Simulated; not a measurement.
Starting structure for one H on a slab of composition TiSi (16 atoms a cell, 8.9 Å from the lowest to the highest atom), built from the crystal TiSi of space group 62, at the in-plane lattice given, started with H 1.6 Å from Si.

```
CELL_PARAMETERS angstrom
      3.63174     0.00000     0.00000
      0.00000     6.51223     0.00000
      0.00000     0.00000    28.00000
ATOMIC_POSITIONS crystal
  Ti 0.75000 0.32432 0.33437
  Ti 0.25000 0.67568 0.28864
  Ti 0.24679 0.17230 0.42252
  Ti 0.75000 0.82432 0.37780
  Si 0.74834 0.45708 0.42710
  Si 0.25000 0.54393 0.37488
  Si 0.25000 0.04393 0.33729
  Si 0.75000 0.95607 0.28571
  Ti 0.74185 0.32049 0.51214
  Ti 0.24890 0.67700 0.46767
  Ti 0.25749 0.18029 0.60286
  Ti 0.75554 0.82573 0.55602
  Si 0.74578 0.45230 0.60375
  Si 0.24197 0.54029 0.55272
  Si 0.24946 0.04554 0.51638
  Si 0.75771 0.96067 0.46500
  H  0.75000 0.45607 0.66194
```

All values below come from PBE (plane waves to 420 eV, PAW).

Set-up: 17 atoms; mesh 8x5x1; 0.1 eV smearing; dipole correction on; 6 atoms held, the rest relaxed; no symmetry held; no spin, no spin-orbit, no U, no dispersion correction. Held atoms (counted from 1): 1, 2, 4, 6, 7, 8.

**Question.** Which atoms move most when this structure relaxes, how far, and what energy is gained?

**Answer.** the energy falls by 1.16 eV. At the end it is bonded to Si + Ti. Moves over a fifth of the largest (Å, atoms counted from 1):

```csv
atom,Δx,Δy,Δz
H17,0.00,1.64,-1.08
```

Path of the relaxation:

```
step  E − E_final (eV)  largest force component (eV/Å)
----  ----------------  ------------------------------
1                1.158                           1.352
3                0.671                           0.331
5                0.540                           0.850
7                0.379                           0.431
9                0.235                           0.320
11               0.061                           0.312
13               0.011                           0.195
15               0.000                           0.019
```
